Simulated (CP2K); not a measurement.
Several settings converged on a (001) slab of Sb (cut from a parent of space group no. 166; 6 atoms in the cell)

```
CELL_PARAMETERS angstrom
      4.33155     0.00000     0.00000
     -2.16578     3.75123     0.00000
      0.00000     0.00000    23.81241
ATOMIC_POSITIONS crystal
  Sb 0.00000 0.00000 0.29396
  Sb 0.66667 0.33333 0.70604
  Sb 0.66667 0.33333 0.45252
  Sb 0.33333 0.66667 0.38894
  Sb 0.33333 0.66667 0.61106
  Sb 0.00000 0.00000 0.54749
```

Base method: PBEsol, GPW, DZVP-MOLOPT-SR-GTH basis, GTH-PBE potentials (GTH_POTENTIALS) (CP2K).

Base settings: CUTOFF = 400 Ry; REL_CUTOFF = 40 Ry; SMEAR/METHOD = FERMI_DIRAC; ELECTRONIC_TEMPERATURE = 1160.45 K; KPOINTS/SCHEME = MONKHORST-PACK 4 4 1; GAMMA_CENTERED = T; XC_FUNCTIONAL = PBE:PBESOL; Sb/BASIS_SET = DZVP-MOLOPT-SR-GTH-q5; Sb/POTENTIAL = GTH-PBE-q5; METHOD = GPW.

**The vacuum**

The mesh stays at the base's, so the ladder's end is converged at best in this setting alone.

Only quantities that move along the ladder and can be compared are tabulated; forces are left out, as grid noise moves with the cell.

| vacuum between outermost atoms (Å) | free energy less the last step's (meV/atom) |
|---|---|
| 3.0 | -118.99 |
| 4.0 | -28.58 |
| 5.0 | -6.08 |
| 6.0 | -1.28 |
| 7.0 | -0.34 |
| 8.0 | -0.06 |
| 10.0 | 0.00 |
| 12.0 | 0.01 |
| 14.0 | 0.01 |
| 17.0 | 0.01 |
| 20.0 | 0.01 |
| 25.0 | 0.00 |
| 30.0 | 0.00 |

Smallest vacuum between outermost atoms (Å) that holds the free energy within 2 meV/atom of the last step, with all finer ones: 6.0; the step before is off by 6.1 meV/atom.

**The k-point mesh**

Moved along: GAMMA_CENTERED.

Only quantities that move along the ladder and can be compared are tabulated.

```csv
KPOINTS/SCHEME,free energy less the last step's (meV/atom),largest difference of a force vector from the last step's (eV/Å)
MONKHORST-PACK 2 2 1,234.59,1.638
MONKHORST-PACK 3 3 1,5.79,0.698
MONKHORST-PACK 4 4 1,-23.69,0.448
MONKHORST-PACK 5 5 1,-13.42,0.159
MONKHORST-PACK 6 6 1,-11.41,0.123
MONKHORST-PACK 7 7 1,-8.58,0.044
MONKHORST-PACK 8 8 1,-0.28,0.060
MONKHORST-PACK 9 9 1,2.28,0.033
MONKHORST-PACK 10 10 1,-0.04,0.031
MONKHORST-PACK 12 12 1,-1.73,0.019
MONKHORST-PACK 14 14 1,-0.54,0.013
MONKHORST-PACK 16 16 1,0.07,0.009
MONKHORST-PACK 19 19 1,0.05,0.002
MONKHORST-PACK 23 23 1,0.00,0.000
```

Coarsest KPOINTS/SCHEME that holds the forces within 0.01 eV/Å of the last step, with all finer ones: MONKHORST-PACK 16 16 1; the step before is off by 0.013 eV/Å.

Coarsest KPOINTS/SCHEME that holds the free energy within 0.5 meV/atom of the last step, with all finer ones: MONKHORST-PACK 16 16 1; the step before is off by 0.54 meV/atom.

On the base run: the starting cell has typed, rounded lattice constants, without a prior relaxation at this level. The slab is cut from that crystal through its covalently bonded bilayers, so that half a bilayer is left on each face, unlike the usual cleavage between bilayers. The faces are unrelaxed. Its lattice was rescaled by up to half a per cent. Values carry the incompleteness of an atom-centred basis. The potentials were made for another functional than the one used. In the base run, forces exceed 1 eV/Å. Without a gap this mesh is coarse (it stands for a supercell whose shortest in-plane vector is 17 Å).
